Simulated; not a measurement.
MnSi (model structure, from the WC type, P-6m2, No. 187)

Level of theory: PBE-D3(BJ) (PAW).

Numerical settings: plane-wave cutoff 500 eV, 18×18×12 k mesh (along the axes of the cell as run), Fermi–Dirac smearing 0.05 eV, scalar-relativistic PAW data made under PBE.

Cell (relaxed at this level):

```yaml
crystal:
  lattice:
    - [2.70686, 0.00000, 0.00000]
    - [-1.35343, 2.34421, 0.00000]
    - [0.00000, 0.00000, 3.53074]
  atoms:
    - { symbol: Mn, position: [0.00000, 0.00000, 0.00000] }
    - { symbol: Si, position: [0.66667, 0.33333, 0.50000] }
```

- magnetic moment (largest site, within a sphere) = 0.00 μB
- band gap = none

Note: the starting moments vanished in the run, and other orders were not tried; the cell keeps the symmetry of its start, so it can be a saddle point.

Moments are spin moments.

The computed numbers hold no vibrational or temperature effects.

A model structure was made by putting elements into a prototype or built by hand; it is no filed structure, need not be a known phase, and can be a saddle point held by its symmetry.
